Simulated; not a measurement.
## BP, alloy series

Base system: BP in the zinc blende structure (space group F-43m, No. 216).

```
BP
1.0
    0.00000     2.27414     2.27414
    2.27414     0.00000     2.27414
    2.27414     2.27414     0.00000
P B
1 1
Direct
  0.75000   0.75000   0.75000
  0.00000   0.00000   0.00000
```

The other end (x = 1) is AuB in the zinc blende structure (space group F-43m, No. 216; a hypothetical phase, not in the database extracts checked): 15.45 Å³/atom, gap zero; this end may not be an ambient phase.

Au replaces a fraction x of P; each row is one arrangement (x, atoms in the cell, starting space group or random), fully relaxed.

Level of theory: PBE, PAW, 420 eV (no SOC), earlier PAW set.

Notes on the quantities. mixing energy: to 0.01 eV only: unlike meshes or grids; against an end that may be hypothetical; deviation of the volume from the linear: Vegard-type) interpolation.

```tsv
variant	mixing energy	shortest interatomic distance	deviation of the volume from the linear
base	–	1.969 Å	–
x(Au) = 0.25, 8 atoms, Pmm2	+0.10 eV/atom	1.939 Å	-1.2 %
x(Au) = 0.5, 4 atoms, R3m	+0.06 eV/atom	1.933 Å	-2.5 %
x(Au) = 0.75, 8 atoms, Cm	-0.04 eV/atom	1.725 Å	-6.3 %
```

Each cell is one ordered arrangement of few atoms, which overstates ordering effects compared with a random alloy. Stability against distortions was not tested. The final runs are not spin-polarised. Under x(Au) = 0.75, 8 atoms, Cm the cell changed shape so far that it is another structure.
